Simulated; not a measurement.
The reference is TiAl3 (space group I4/mmm, No. 139; a = 3.8459 Å, c = 8.6199 Å).

Structures relaxed with PBE (PAW, no spin-orbit coupling).

Base:

Simulated powder pattern, Cu Kα1, λ = 1.54056 Å (kinematic, ideal powder, no thermal factors, no anomalous dispersion; the 10 strongest lines at most, above 2 %, up to 2θ = 90°):

| 2θ (°) | I/Imax (%) | hkl |
|---|---|---|
| 20.59 | 3.5 | (002) |
| 25.34 | 8.4 | (101) |
| 39.14 | 100 | (112) |
| 41.89 | 20 | (004) |
| 47.23 | 28 | (200) |
| 64.94 | 21 | (204) |
| 69.01 | 8.5 | (220) |
| 74.66 | 13 | (116) |
| 82.31 | 20 | (312) |
| 84.11 | 9.7 | (224) |

It is then changed as follows: a fraction x = 0.167 of the Al sites is given to Lu, ordered in a cell of 8 atoms (starting symmetry P4/mmm) and fully relaxed.

Starting cell:

```yaml
crystal:
  lattice:
    - [-3.97083, 0.00000, 0.00000]
    - [0.00000, -3.97083, 0.00000]
    - [0.00000, 0.00000, 8.90000]
  atoms:
    - { symbol: Lu, position: [0.00000, 0.00000, 0.50000] }
    - { symbol: Al, position: [0.50000, 0.50000, 0.00000] }
    - { symbol: Al, position: [0.00000, 0.50000, 0.25000] }
    - { symbol: Al, position: [0.50000, 0.00000, 0.75000] }
    - { symbol: Al, position: [0.50000, 0.00000, 0.25000] }
    - { symbol: Al, position: [0.00000, 0.50000, 0.75000] }
    - { symbol: Ti, position: [0.00000, 0.00000, 0.00000] }
    - { symbol: Ti, position: [0.50000, 0.50000, 0.50000] }
```

After the change:

Simulated powder pattern, Cu Kα1, λ = 1.54056 Å (kinematic, ideal powder, no thermal factors, no anomalous dispersion; the 10 strongest lines at most, above 2 %, up to 2θ = 90°):

```
2θ (°)  I/Imax (%)    hkl
------  ----------  -----
10.37           60  (001)
20.82           25  (002)
22.05           26  (100)
24.42           21  (101)
30.51           24  (102)
33.13           21  (111)
37.96          100  (112)
44.97           31  (200)
63.50           21  (204)
78.27           23  (312)
```

The indices refer to each structure's own conventional cell; one index is shown for lines that coincide. The space group is now P4/mmm (No. 123).

These are small ordered cells, not random alloys; other orderings at the same x differ. Stability against distortions was not tested. All final runs are without spin polarisation. LuTi2Al5 has a high density of states at the Fermi level and may be magnetic at this level.
